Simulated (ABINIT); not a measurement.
## Input and output of a self-consistent single point for KTaO₃ (Pm-3m, 5 atoms in the cell) (ABINIT)

Computed with PBEsol, PAW (JTH v2.0 PBE PAW, files made for PBE) (plane waves; ABINIT).

Input as run:

```
# KTaO3, JTH v2.0 PBE PAW
pp_dirpath "./"
pseudos "K.GGA_PBE-JTH.xml, Ta.GGA_PBE-JTH.xml, O.GGA_PBE-JTH.xml"
acell 7.5492291007 7.5492291007 7.5492291007
rprim
         1.0000000000    0.0000000000    0.0000000000
         0.0000000000    1.0000000000    0.0000000000
         0.0000000000    0.0000000000    1.0000000000
natom 5
ntypat 3
znucl 19 73 8
typat 1 2 3 3 3
xred
         0.5000000000    0.5000000000    0.5000000000
         0.0000000000    0.0000000000    0.0000000000
         0.0000000000    0.5000000000    0.0000000000
         0.5000000000    0.0000000000    0.0000000000
         0.0000000000    0.0000000000    0.5000000000
ecut 24 Ha
pawecutdg 48 Ha
pawovlp -1
pawxcdev 0
ixc -116133
occopt 1
nband 24
kptopt 1
ngkpt 6 6 6
nshiftk 1
shiftk 0 0 0
nstep 80
toldfe 1.0e-09
prtwf 0
prtden 0
```

Output (repeated stretches shortened):

```
 Symmetries : space group Pm -3 m (#221); Bravais cP (primitive cubic)

 -outvars: echo values of preprocessed input variables --------
            acell      7.5492291007E+00  7.5492291007E+00  7.5492291007E+00 Bohr
             ecut      2.40000000E+01 Hartree
              ixc     -116133
         kptrlatt        6    0    0      0    6    0      0    0    6
          kptrlen      4.52953746E+01
            natom           5
            nband          24
            ngfft          36      36      36
          ngfftdg          48      48      48
             nkpt          20
            nstep          80
             nsym          48
           ntypat           3
        pawecutdg      4.80000000E+01 Hartree
          pawovlp     -1.0000000000E+00
         pawxcdev           0
          spgroup         221
           toldfe      1.00000000E-09 Hartree
            typat      1  2  3  3  3
           useylm           1
             xred      5.0000000000E-01  5.0000000000E-01  5.0000000000E-01
                       0.0000000000E+00  0.0000000000E+00  0.0000000000E+00
                       0.0000000000E+00  5.0000000000E-01  0.0000000000E+00
                       5.0000000000E-01  0.0000000000E+00  0.0000000000E+00
                       0.0000000000E+00  0.0000000000E+00  5.0000000000E-01
            znucl       19.00000   73.00000    8.00000

== DATASET  1 ==================================================================

 Real(R)+Recip(G) space primitive vectors, cartesian coordinates (Bohr,Bohr^-1):
 R(1)=  7.5492291  0.0000000  0.0000000  G(1)=  0.1324639  0.0000000  0.0000000
 R(2)=  0.0000000  7.5492291  0.0000000  G(2)=  0.0000000  0.1324639  0.0000000
 R(3)=  0.0000000  0.0000000  7.5492291  G(3)=  0.0000000  0.0000000  0.1324639
 Unit cell volume ucvol=  4.3023706E+02 bohr^3
 Angles (23,13,12)=  9.00000000E+01  9.00000000E+01  9.00000000E+01 degrees

 Coarse grid specifications (used for wave-functions):

 getcut: wavevector=  0.0000  0.0000  0.0000  ngfft=  36  36  36
         ecut(hartree)=     24.000   => boxcut(ratio)=   2.16237

 Fine grid specifications (used for densities):

 getcut: wavevector=  0.0000  0.0000  0.0000  ngfft=  48  48  48
         ecut(hartree)=     48.000   => boxcut(ratio)=   2.03870

   4.13884705E+03                                ecore*ucvol(ha*bohr**3)

_setup2: Arith. and geom. avg. npw (full set) are    2416.236    2416.215

--- !BeginCycle
solver: {iscf: 17, nstep: 80, nline: 4, wfoptalg: 10, }
tolerances: {toldfe: 1.00E-09, }
...

     iter   Etot(hartree)      deltaE(h)  residm     nres2
 ETOT  1  -132.86333270105    -1.329E+02 7.170E+00 3.323E+01
 ETOT  2  -136.12190345350    -3.259E+00 1.181E-01 2.522E+01
 ETOT  3  -136.05796250009     6.394E-02 3.175E-02 7.046E+00
 ETOT  4  -136.06186116813    -3.899E-03 5.937E-03 3.838E+00
 ETOT  5  -136.05184457525     1.002E-02 1.387E-02 1.502E-01
 ETOT  6  -136.05275508365    -9.105E-04 1.872E-03 1.342E-01
   [... 4 lines left out ...]
 ETOT 11  -136.05253126205    -8.365E-08 5.775E-04 3.218E-06
 ETOT 12  -136.05253132505    -6.300E-08 2.528E-04 6.758E-07
 ETOT 13  -136.05253132862    -3.573E-09 4.822E-04 2.164E-07
 ETOT 14  -136.05253132919    -5.658E-10 1.280E-04 1.270E-08
 ETOT 15  -136.05253132919    -8.271E-12 3.637E-04 7.546E-10

 At SCF step   15, etot is converged :
  for the second time, diff in etot=  8.271E-12 < toldfe=  1.000E-09

 Cartesian components of stress tensor (hartree/bohr^3)
  sigma(1 1)=  3.98752094E-05  sigma(3 2)=  0.00000000E+00
  sigma(2 2)=  3.98752094E-05  sigma(3 1)=  0.00000000E+00
  sigma(3 3)=  3.98752094E-05  sigma(2 1)=  0.00000000E+00

 ----iterations are completed or convergence reached----

 reduced coordinates (array xred) for    5 atoms
       0.500000000000      0.500000000000      0.500000000000
       0.000000000000      0.000000000000      0.000000000000
       0.000000000000      0.500000000000      0.000000000000
       0.500000000000      0.000000000000      0.000000000000
       0.000000000000      0.000000000000      0.500000000000
 cartesian forces (eV/Angstrom) at end:
    1     -0.00000000000000    -0.00000000000000    -0.00000000000000
    2     -0.00000000000000    -0.00000000000000    -0.00000000000000
    3     -0.00000000000000    -0.00000000000000    -0.00000000000000
    4     -0.00000000000000    -0.00000000000000    -0.00000000000000
    5     -0.00000000000000    -0.00000000000000    -0.00000000000000
 frms,max,avg= 0.0000000E+00 0.0000000E+00   0.000E+00  0.000E+00  0.000E+00 e/A
 length scales=  7.549229100700  7.549229100700  7.549229100700 bohr
              =  3.994879982515  3.994879982515  3.994879982515 angstroms
 Fermi (or HOMO) energy (hartree) =   0.07264   Average Vxc (hartree)=  -0.40545
 Eigenvalues (hartree) for nkpt=  20  k points:
 kpt#   1, nband= 24, wtk=  0.00463, kpt=  0.0000  0.0000  0.0000 (reduced coord)
  -2.41160   -1.17958   -1.17958   -1.17958   -0.92345   -0.56881   -0.54253   -0.54253
  -0.32180   -0.32180   -0.32180   -0.01710   -0.01710   -0.01710    0.03339    0.03339
   0.03339    0.04986    0.04986    0.04986    0.14894    0.14894    0.14894    0.30843
 prteigrs : prtvol=0 or 1, do not print more k-points.

--- !EnergyTerms
comment             : Components of total free energy in Hartree
kinetic             :  3.68606781149011E+01
hartree             :  2.91813507027833E+01
xc                  : -2.08063844961603E+01
Ewald energy        : -1.03511460543800E+02
psp_core            :  9.61992222982864E+00
local_psp           : -7.87793826938025E+01
spherical_terms     : -8.61725839112301E+00
total_energy        : -1.36052535077373E+02
total_energy_eV     : -3.70217775711651E+03
...

-Cartesian components of stress tensor (GPa)         [Pressure= -1.1732E+00 GPa]
- sigma(1 1)=  1.17316897E+00  sigma(3 2)=  0.00000000E+00
- sigma(2 2)=  1.17316897E+00  sigma(3 1)=  0.00000000E+00
- sigma(3 3)=  1.17316897E+00  sigma(2 1)=  0.00000000E+00

 Calculation completed.
```

The run converged in 15 iterations.

The starting cell comes from a database of computed structures (which also holds hypothetical and non-ambient phases and stackings), without a prior relaxation at this level. The potentials were made for another functional than the one used.

Cost on one core of a shared machine: roughly 50 s.
